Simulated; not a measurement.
Cell and atoms of amorphous Si24O48W:

```xyz
73
Lattice="10.3359 0.0000 0.0000 0.0000 10.3359 0.0000 0.0000 0.0000 10.3359" Properties=species:S:1:pos:R:3 pbc="T T T"
Si     8.6239     3.2782     6.8217
Si     3.7599     2.2849     8.9890
Si     8.2567     3.2662     1.4949
Si     7.0928     9.8801     7.8006
Si     0.5627     2.1770     2.7922
Si     9.8230     0.5508     6.5707
Si     8.9756     7.5814     8.4991
Si     4.0067     7.1087     3.6505
Si    10.1131     9.8523     3.8110
Si     9.7214     5.3964    10.0520
Si     6.7329     8.9525     0.2109
Si     8.9074     8.9202     1.1845
Si     7.1614     4.0779     4.3980
Si     1.8558     3.3303     5.2334
Si     2.5844     0.6313     6.6131
Si     8.9334     6.0519     5.7894
Si     2.5344     7.4355     7.7611
Si     1.2003     7.2931     4.8517
Si     1.6992     4.5264     8.1851
Si     6.7402     2.4028     9.1552
Si     4.6380     8.6971     6.2533
Si     4.3546     4.1731     3.5847
Si     3.3995     1.9201     1.7105
Si     3.8353     9.3070     1.4482
O      8.9787     4.5530     0.8502
O      7.5639     7.8046     1.0441
O      6.6108     0.8353     8.6487
O      0.5962     3.0707     4.1904
O      8.7052     7.3139     6.8401
O      3.6808     1.6847     0.1398
O      0.7971     8.7838     4.4298
O      2.4051     6.8489     3.8646
O      2.6528     3.4249     8.8428
O     10.2045     6.3499     4.7976
O      1.8784     2.5073     1.8883
O      1.8057     8.5832     8.6490
O      7.8135     2.9905     5.4347
O      8.6696    10.0785     7.4282
O      3.4895     9.8118     5.8992
O      0.3210     4.4881     9.0616
O      1.7454     7.3094     6.3624
O      7.8474    10.1273     0.5843
O      0.7304     0.5929     3.0753
O      4.1079     7.8482     7.5538
O      2.9715     4.1599     4.4175
O      7.4564     3.7365     2.8320
O      5.5669     3.8837     4.6267
O      3.4096     1.0768     7.9506
O      2.5067     1.8847     5.5879
O      7.2533     2.5977     0.3680
O      8.5620     6.1284     9.1578
O      2.3659     8.8931     0.8630
O      9.7655     2.1279     6.9577
O      5.2373     2.9678     8.8684
O      2.4374     5.9593     8.4352
O      3.7303     0.4105     2.2556
O      0.3650     6.4899     0.4851
O      4.5910     5.7015     3.0624
O      9.3605     0.2800     5.0380
O      5.1400     9.2582     0.3672
O      9.4899     2.3147     1.9892
O      6.0715     9.4387     6.6101
O      7.7275     3.2205     8.1694
O      9.0396     9.1690     2.8185
O      4.3639     3.0531     2.3927
O      7.6734     5.5935     4.8300
O      1.5207     4.1764     6.5898
O      4.3067     8.2207     2.5386
O      1.0345     0.1327     6.8842
O      7.1366     8.5799     8.8788
O      9.2659     4.7547     6.7129
O      4.7650     7.6451     5.0122
W      0.7613     8.2560    10.2344
```

The numbers are results of PBE, scalar-relativistic without spin-orbit coupling (plane waves to 420 eV, PAW), not measurements. The usual formal charges leave 6 electrons over, so the level spacing at the Fermi energy parts defect or band states and needn't be the band gap. In the spin-polarised cell the level spacing at the Fermi energy can part levels of unlike spin.

It comes from a melt-quench run on a machine-learned potential (CHGNet), relaxed afterwards by DFT. O atoms were pushed apart under 1.9 Å during the dynamics, to hinder bonds among them. The hot cell started wider than the set density and was brought back towards it in steps. It is the lowest in DFT energy of 2 quenches. It is a model cell: composition and starting density were chosen by hand, and all elements were melted together. No dispersion term was used. Its density started from a set value of 2.44 and ended at 2.44 g/cm³. Cooling (nominally 320 K/ps over its main leg) ran many orders faster than in experiment, which tends to leave more defects and strain. One small periodic cell is one sample of the glass; other quenches scatter about these values. The volume was held where the preparation left it, at a PBE pressure of 0.5 GPa. Stress components on the final sampling reach 3.3 GPa. Cycles of charging lowered its energy after that relaxation.

Neighbours within Si-Si 2.60 Å, Si-O 1.92 Å, Si-W 2.74 Å, O-O 1.58 Å, O-W 2.51 Å, W-W 3.04 Å count as bonded. Two cations that share two anions don't count as bonded, nor two that share one unless they lie closer than Si-Si 2.38 Å, Si-W 2.66 Å, W-W 2.95 Å.

Give the coordination numbers, mean bond lengths and angles.


The mean coordination of Si by anions is 3.88 (1 with 2, 1 with 3, 22 with 4); 1 close contacts or bonds to cations besides, the mean coordination of O comes out as 2.00 (48 with 2) and the mean coordination of W by anions is 3.00 (1 with 3); 1 close contacts or bonds to cations besides. The mean Si-O bond is 1.636 Å (spread 0.027 Å, 93 counted), the mean O-W bond is 1.936 Å (spread 0.031 Å, 3 counted) and the bond angle at Si comes out as mean 109.3°, spread 5.1°. The bond angle at O is mean 138.9°, spread 15.9°. The bond angle at W comes out as mean 109.1°, spread 20.8°.

Which atoms depart from the most common coordination of their element?

Counting anions, Si7 has 2 (O51 1.65 Å, O29 1.70 Å; W73 at 2.82 Å just beyond) and Si12 has 3 (O26, O42, O68), with a close contact or bond to W73 besides.

List the pairs of like atoms that count as bonded by the rules above.

There are none by these rules.

What Bader charges do the atoms carry, from a run on the zone centre alone?

Means (range): Si +3.18 e (+1.87 to +3.30), O -1.63 e (-1.67 to -1.34), W +1.81 e (+1.81 to +1.81).
```csv
atom,charge (e)
Si1,+3.29
Si2,+3.30
Si3,+3.30
Si4,+3.28
Si5,+3.28
Si6,+3.28
Si7,+1.87
Si8,+3.29
Si9,+3.29
Si10,+3.28
Si11,+3.21
Si12,+2.10
Si13,+3.28
Si14,+3.29
Si15,+3.29
Si16,+3.27
Si17,+3.28
Si18,+3.30
Si19,+3.30
Si20,+3.29
Si21,+3.28
Si22,+3.29
Si23,+3.28
Si24,+3.27
O25,-1.65
O26,-1.60
O27,-1.65
O28,-1.64
O29,-1.63
O30,-1.65
O31,-1.66
O32,-1.65
O33,-1.66
O34,-1.64
O35,-1.64
O36,-1.39
O37,-1.64
O38,-1.64
O39,-1.64
O40,-1.64
O41,-1.67
O42,-1.62
O43,-1.65
O44,-1.64
O45,-1.65
O46,-1.64
O47,-1.64
O48,-1.65
O49,-1.66
O50,-1.63
O51,-1.63
O52,-1.41
O53,-1.65
O54,-1.63
O55,-1.65
O56,-1.63
O57,-1.34
O58,-1.63
O59,-1.64
O60,-1.63
O61,-1.64
O62,-1.63
O63,-1.65
O64,-1.64
O65,-1.64
O66,-1.63
O67,-1.65
O68,-1.65
O69,-1.64
O70,-1.63
O71,-1.65
O72,-1.64
W73,+1.81
```
